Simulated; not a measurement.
# NH3 on the 1x1 (0001) surface of hexagonal WC (cut with top plane W), one in a 2x2 cell, started at the site 'hollow W-W-W'

The numbers are results of PBE (plane waves to 420 eV, PAW), not measurements.

Set-up: 32 atoms, 8.4 Å thick at the start under the adsorbate (thin: gaps and levels are the slab's own); mesh 6x6x1; 0.1 eV smearing; dipole correction on; 12 atoms held, the rest relaxed; start symmetry kept, larger cells not searched; no spin, no spin-orbit, no U, no dispersion correction. At the end no host atom lies within bonding distance. In PBE this state lies 0.84 eV over the lowest of the starts that converged ('bridge W-W (span 2.9 Å)').

```json
{
  "adsorption energy against NH3(g)": "-1.78 kcal/mol",
  "work_function_of_the_top_face": "2.77 eV",
  "change_of_the_work_function": "-2.12 eV",
  "change_of_the_step_from_the_bottom_to_the_top_vacuum_level_against_the_clean_slab": "-2.12 eV",
  "energy_released_by_relaxation": "0.082 eV",
  "height of the binding atom over the mean of the host atoms within 0.3 Å of the top one": "2.583 Å",
  "nearest_host_atoms_of_the_binding_atom": "W at 3.08 Å, W at 3.08 Å, W at 3.08 Å",
  "largest_move_of_a_host_atom": "0.02 Å",
  "cost": "very roughly 12 core-minutes"
}
```

A negative adsorption energy means that the adsorbate is more stable on the surface than in its reference.
